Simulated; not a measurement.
Input and output of a self-consistent single point for SrTe (I4mm, 2 atoms in the cell) (unnamed code)

Method: PBE (plane waves, PAW; the unnamed code).

The input file:

Unnamed-code input:
```yaml
# SrTe
crystal:
  lattice:
    - [0.000000, 3.339990, 3.339990]
    - [3.339990, 0.000000, 3.339990]
    - [3.339990, 3.339990, 0.000000]
  atoms:
    - { symbol: Sr, position: [0.007485, 0.007485, -0.007485] }
    - { symbol: Te, position: [0.500000, 0.500000, 0.500000] }
basis:
  ecutwfc: 420.0
kpoints:
  mp_grid: { grid: [7, 7, 7] }
hamiltonian:
  xc: pbe
  pseudopotentials: { kind: paw }
scf:
  occupations: { method: fermi_dirac, width: 0.05 }
output:
  forces: true
  eigenvalues: true
  stress: true
```

The program printed (abridged):

```
WARN dft: RAYON_NUM_THREADS=1 ignored (pool sized by the plan → 1); use --threads N
Pseudopotentials: kind: paw
Pseudopotential: Sr, paw, valence charge 10
Pseudopotential: Te, paw, valence charge 16
Crystal: 2 atoms, lattice volume = 74.519 Å³
Basis set: ecut = 420 eV, 1459 PW (Γ), exchange–correlation on 64×64×64 points (8 copies of the dense FFT grid, shifted against one another)
Bands: 17, of which v1, the nominal top of the filled ones, is band 13 counted from 1 (12 counted from 0)
Symmetry: 8 space group operations
Space group: I4mm (ITA 107), of the structure as read, at distance tolerance 4.2e-5 Å
k-points: 40 of 343 (time reversal used)
Initial density: superposition of atomic densities (neutral atoms: chi_scale 0, normalization atom), corrected by the library's trained network
Initial wavefunctions: pseudopotential atomic-orbital guess
Eigensolver: davidson
Functional: x = pbe(κ = 0.804, μ = 0.2195149727645171), c = pbe(β = 0.06672455060314922)
SCF iter   1: F=—  HF=-10527.673215 eV  |F-HF|=—  |Δ(HF+E_count)|=         —  Δρ=5.04e-4  dr2=2.72e-4  ethr=1.77e-3  ⟨swp⟩=9.3  Hψ=4495  notcnv=0
all-band conjugate gradients solve this SCF's bands
preconditioner: auto → none
SCF iter   2: F=—  HF=-10527.673728 eV  |F-HF|=—  |Δ(HF+E_count)|=   5.13e-4  Δρ=2.29e-4  dr2=5.46e-5  ethr=1.04e-6  ⟨swp⟩=3.3  Hψ=1842  notcnv=0
SCF iter   3: F=—  HF=-10527.673787 eV  |F-HF|=—  |Δ(HF+E_count)|=   5.93e-5  Δρ=1.16e-4  dr2=2.58e-5  ethr=2.10e-7  ⟨swp⟩=2.9  Hψ=1246  notcnv=0
SCF iter   4: F=—  HF=-10527.673778 eV  |F-HF|=—  |Δ(HF+E_count)|=   9.79e-6  Δρ=4.17e-5  dr2=2.20e-6  ethr=9.91e-8  ⟨swp⟩=2.0  Hψ=828  notcnv=0
iter 5 did not close the SCF: its close was put off for the readings that it lacked (scf_convergence_deferred on its scf_iter line)
SCF iter   5: F=-10527.673778 eV  HF=-10527.673778 eV  |F-HF|=4.02e-8  |Δ(HF+E_count)|=   5.68e-7  Δρ=8.52e-6  dr2=8.46e-8  ethr=8.46e-9  ⟨swp⟩=3.0  Hψ=1191  notcnv=0
SCF iter   6: F=-10527.673778 eV  HF=-10527.673778 eV  |F-HF|=4.77e-9  |Δ(HF+E_count)|=   1.08e-8  Δρ=1.89e-6  dr2=5.19e-9  ethr=3.25e-10  ⟨swp⟩=4.7  Hψ=3471  notcnv=0
SCF 1 converged in 6 iterations: F = -10527.673778 eV  dr2 = 5.19e-9
SCF converged after 6 iterations
Free energy (F): -10527.673778 eV
Harris-Foulkes:  -10527.673778 eV  (|F-HF|=4.77e-9)
Internal energy: -10527.673778 eV  (E = F + TS)
E sigma→0 (E₀):  -10527.673778 eV
Fermi energy:    7.495008 eV
--- Per-component energies (eV) ---
  E_band       = -375.444354
  E_kinetic    = 425.979289
  E_local      = -2105.178065  (includes V_loc(G=0)·N_el)
  E_nonlocal   = -107.891222
  E_hartree    = 1050.322126
  E_xc         = -298.275140
  E_vxc        = -267.099920  (∫ρ·V_xc dr)
  E_paw        = -7357.709544  (= ΣΔE_a)
  E_vpaw       = -421.896362  (= ΣTr[D̂ρ^β])
  E_aug_tail   = -0.000196  (compensation charges beyond the density's cutoff)
  E_ewald      = -2134.921025
  E_smearing   = -0.000000  (= −TS)
  E_closure    = -0.000000  (closes the sum)
  Σ components = -10527.673778   (vs F -10527.673778, Δ=0.00e0)
--- Forces (eV/Å), atoms counted from 1 ---
  atom   1  Sr     0.00000000     0.00000000    -0.12690463
  atom   2  Te    -0.00000000     0.00000000     0.12692095
  max |Σ_I F_I| component: 1.63e-5 eV/Å
--- Stress (GPa, compression-positive) ---
        0.573228       0.000000       0.000000
        0.000000       0.573228       0.000000
        0.000000       0.000000       0.671189
  P = ⅓ Tr σ = 0.6059 GPa (6.059 kbar)
  The stress holds the Pulay correction. Without it, at fixed plane waves, as pw.x and ABINIT print it: P = 0.5947 GPa
--- Band table (eV; the first three rows and the last of 40) ---
  k-point 0: bands = ["-28.4980", "-28.4980", "-28.4872", "-28.4871", "-28.4871", "-28.0256", "-10.0189", "-10.0182", "-10.0182", "-3.3345", "6.6094", "6.6103", "6.6103", "9.4367", "9.9202", "9.9237", "9.9237"]
  k-point 1: bands = ["-28.4980", "-28.4980", "-28.4872", "-28.4871", "-28.4871", "-28.0248", "-10.0424", "-10.0195", "-10.0191", "-3.2269", "5.7977", "6.3374", "6.3385", "9.7657", "10.1814", "10.1833", "10.5586"]
  k-point 2: bands = ["-28.4981", "-28.4980", "-28.4871", "-28.4870", "-28.4870", "-28.0231", "-10.0950", "-10.0215", "-10.0211", "-2.9708", "4.6322", "5.8689", "5.8697", "9.9160", "10.8431", "10.8431", "12.0466"]
  k-point 39: bands = ["-28.5041", "-28.4978", "-28.4873", "-28.4867", "-28.4866", "-28.0138", "-10.0974", "-10.0629", "-10.0480", "-2.8577", "4.7265", "5.4344", "5.7989", "8.7909", "10.9546", "11.7799", "12.5277"]
```

The run converged in 6 iterations.

The starting cell has typed, rounded lattice constants, without a prior relaxation at this level. Its lattice was rescaled by up to half a per cent. One atom was moved a little off its site on purpose. Spin-orbit coupling is off. The unnamed code's pressure includes its estimate of the finite-basis (Pulay) stress.
